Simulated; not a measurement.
**Au: alloy series**

Base system: Au in the fcc (Cu type) structure (space group Fm-3m, No. 225; a = 4.1572 Å).

The other end (x = 1) is Cu in the fcc (Cu type) structure (space group Fm-3m, No. 225): 11.96 Å³/atom, gap zero.

Cu replaces a fraction x of Au; each row is one arrangement (x, atoms in the cell, starting space group or random), fully relaxed.

The values are results of PBE, PAW, 420 eV (no SOC), not measurements.

```
Cu fraction x            volume per atom (Å³/atom)
-----------------------  -------------------------
0                                           17.961
0.25 (C2/m, 4 atoms)                        16.639
0.333 (I4/mmm, 3 atoms)                     16.014
0.5 (I4_1/amd, 4 atoms)                     15.114
0.75 (Pm-3m, 4 atoms)                            ?
1                                           11.955
```

**Question.** Fit V(x) = (1 − x) V(0) + x V(1) − b x(1 − x) with the ends held (b = 0 is Vegard's rule) to the rows shown and predict the withheld row.

**Answer.** Least squares on the printed values gives b = -0.57 Å³/atom, against 13.457 Å³/atom from the straight line alone (largest residual 0.075 Å³/atom); this predicts 13.564 Å³/atom, and the run gives 13.508 Å³/atom, 0.056 lower.

Each cell is one ordered arrangement of few atoms, which overstates ordering effects compared with a random alloy. Stability against distortions was not tested. All final runs are without spin polarisation.
